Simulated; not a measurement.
A set of cells, compared by their band gap.

Cell A: TaNO (P2₁/c), 12 atoms in the cell, k-point mesh 8×8×8 on the run's own vectors.
```
TaNO
1.0
    4.97120     0.00000    -0.00376
    0.00000     5.03494     0.00000
   -0.86518     0.00000     5.11383
Ta N O
4 4 4
Cartesian
  0.83726   2.28949   3.66090
  3.26876   2.74545   1.44917
  2.83617   4.80696   4.00608
  1.26985   0.22798   1.10399
  1.36195   3.74606   5.00396
  2.74406   1.28888   0.10611
  2.31147   1.22859   2.66302
  1.79455   3.80635   2.44704
  0.00893   1.64065   1.77353
  4.09709   3.39429   3.33654
  4.52968   4.15812   0.77963
 -0.42366   0.87682   4.33044
```

Cell B: TaNO (Pca2₁), 12 atoms in the cell; this is a structure built by hand that this text hasn't matched to a measured one, k-point mesh 8×8×8 on the run's own vectors.
```xyz
12
Lattice="0.0000 4.7631 0.0000 0.0000 0.0000 5.0773 5.7521 0.0000 0.0000" Properties=species:S:1:pos:R:3 pbc="T T T"
Ta     0.3966     1.1006     1.0655
Ta     5.3555     3.6626     3.6041
Ta     2.4795     1.1006     3.6041
Ta     3.2726     3.6626     1.0655
N      2.0763     0.1407     1.8894
N      3.6758     4.6224     4.4280
N      0.7997     0.1407     4.4280
N      4.9523     4.6224     1.8894
O      3.6037     2.4606     2.6961
O      2.1484     2.3026     5.2348
O      5.0244     2.4606     5.2348
O      0.7276     2.3026     2.6961
```

Cell C: TaNO (P2₁), 12 atoms in the cell; this is a structure built by hand that this text hasn't matched to a measured one, k-point mesh 8×8×8 on the run's own vectors.
```
CELL_PARAMETERS angstrom
      4.88240     0.00000     0.04563
      0.00000     4.97257     0.00000
      0.04759     0.00000     5.14653
ATOMIC_POSITIONS crystal
  Ta 0.27778 0.25414 0.04730
  Ta 0.72222 0.75414 0.95270
  Ta 0.26047 0.74517 0.47065
  Ta 0.73953 0.24517 0.52935
  N  0.07389 0.37824 0.36622
  N  0.92611 0.87824 0.63378
  O  0.07198 0.86268 0.12467
  O  0.92802 0.36268 0.87533
  N  0.46113 0.49361 0.73711
  N  0.53887 0.99361 0.26289
  O  0.44500 0.99216 0.77011
  O  0.55500 0.49216 0.22989
```

Cell D: TaNO (Pca2₁), 12 atoms in the cell; this is a structure built by hand that this text hasn't matched to a measured one, k-point mesh 8×8×8 on the run's own vectors.
```yaml
crystal:
  lattice:
    - [0.00000, 4.87414, 0.00000]
    - [0.00000, 0.00000, 4.99705]
    - [5.12310, 0.00000, 0.00000]
  atoms:
    - { symbol: Ta, position: [0.28416, 0.25013, 0.02833] }
    - { symbol: Ta, position: [0.71584, 0.75013, 0.97167] }
    - { symbol: Ta, position: [0.28416, 0.75013, 0.47167] }
    - { symbol: Ta, position: [0.71584, 0.25013, 0.52833] }
    - { symbol: O, position: [0.06632, 0.36690, 0.37205] }
    - { symbol: O, position: [0.93368, 0.86690, 0.62795] }
    - { symbol: O, position: [0.06632, 0.86690, 0.12795] }
    - { symbol: O, position: [0.93368, 0.36690, 0.87205] }
    - { symbol: N, position: [0.45996, 0.49597, 0.73281] }
    - { symbol: N, position: [0.54004, 0.99597, 0.26719] }
    - { symbol: N, position: [0.45996, 0.99597, 0.76719] }
    - { symbol: N, position: [0.54004, 0.49597, 0.23281] }
```

Computed with an electronic-structure code (plane waves, PAW), the program's default PAW set, cutoff 420 eV, 500 eV for r2SCAN. The structures are at rest with r2SCAN; other levels are single points on them. HSE06 runs on coarser k-point meshes, which give the r2SCAN gaps of the finer ones within 0.03 eV. Neutral cells; Fermi-Dirac smearing of at most 0.05 eV in the solids, energies taken to zero width. The lattices are those relaxed with r2SCAN, so at other levels the solids can be strained, which adds to the spread. Cells are local rest points, mostly with their start's symmetry. The runs are scalar-relativistic, without spin-orbit coupling. A dispersion term ran beside these levels; it doesn't touch the electrons. Gaps are highest filled to lowest empty Kohn-Sham level on the run's k-point mesh, states of defects and surfaces included; edges off the mesh make the true gap smaller, and under 0.08 eV counts as none; a gap is called direct where the least direct separation is within 0.02 eV of it.

**Question.** Predict the band gap (eV) of each cell with HSE06.

**Answer.** 
| system | HSE06 |
|---|---|
| A | 3.15 |
| B | 3.24 |
| C | 2.81 |
| D | 2.91 |

With HSE06 the value is lowest for C and highest for B.

**Question.** How do the other levels compare?

**Answer.** 
```tsv
cell	r2SCAN
A	2.35 (indirect)
B	2.53 (indirect)
C	2.07 (indirect)
D	2.18 (direct)
```

With r2SCAN the value is lowest for C and highest for B.

The program is a quantum-chemistry and plane-wave code.
